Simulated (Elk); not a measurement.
## How far to go with the basis cutoff: Eu (Im-3m, 1 atom in the cell)

```
Eu
1.0
   -2.27855     2.27855     2.27855
    2.27855    -2.27855     2.27855
    2.27855     2.27855    -2.27855
Eu
1
Direct
  0.00000   0.00000   0.00000
```
Moments meant for the start (each program seeds them in its own way; μB, in the order of the atoms Eu): 7.0.

Method: PBE, all-electron FP-LAPW, Elk's shipped species files, APW+lo basis with extra local orbitals (Elk).

Base settings: xctype = 20; spinpol = true; rgkmax = 7.5; stype = 3; swidth = 0.00367493 Ha; ngridk = 4 4 4; reducebf = 0.5; gmaxvr = 14 1/bohr; nxlo = 2; lorbcnd = true.

The second cell is the first with its lattice scaled by 0.98.

The mesh stays at the base's, so the ladder's end is converged at best in this setting alone.

Only quantities that move along the ladder and can be compared are tabulated.

The starting cell has typed, rounded lattice constants, without a prior relaxation at this level. Its lattice was rescaled by up to half a per cent. With one magnetic atom in the cell only a parallel order is possible. With U or open f shells several self-consistent states can exist. The f electrons are in the valence without U or exact exchange, which can misplace them near the Fermi level. Spin-orbit terms, which matter for f shells, are left out. Values depend on the basis (sphere radii, cutoffs, local orbitals), which need not be converged. Without a gap this mesh is coarse (it stands for a supercell whose shortest vector is 16 Å).

| rgkmax | free energy less the last step's (meV/atom) | energy of the compressed cell less the first (meV/atom) | net moment (μB/atom) |
|---|---|---|---|
| 4.44 | 5079.07 | 148.31 | 7.391 |
| 4.74 | 3884.33 | 209.43 | 7.441 |
| 5.03 | 3173.37 | -44.03 | 7.427 |
| 5.3 | 2428.52 | -4.72 | 7.444 |
| 5.56 | 1819.25 | 80.69 | 7.461 |
| 5.81 | 1477.05 | -62.01 | 7.472 |
| 6.27 | 871.75 | 40.96 | 7.492 |
| 6.71 | 549.56 | -9.34 | 7.476 |
| 7.12 | 329.94 | -22.69 | 7.466 |
| 7.5 | 219.16 | -28.16 | 7.461 |
| 7.87 | 131.14 | -9.82 | 7.457 |
| 8.22 | 83.51 | -15.37 | 7.453 |
| 8.71 | 38.53 | -12.32 | 7.449 |
| 9.19 | 17.25 | -11.58 | 7.447 |
| 9.92 | 0.00 | -10.36 | 7.445 |

State of the net moment at the end of the ladder: still drifting one way, by 0.004 μB/atom over the last two steps, so the last step is no safe reference.

Coarsest rgkmax that holds the free energy within 5 meV/atom: not settled: the last two steps still differ by 17 meV/atom, over half the tolerance, so the ladder does not show it.

Coarsest rgkmax that holds the energy of the compressed cell less the first within 0.5 meV/atom: not settled: the last two steps still differ by 1.2 meV/atom, over half the tolerance, so the ladder does not show it.
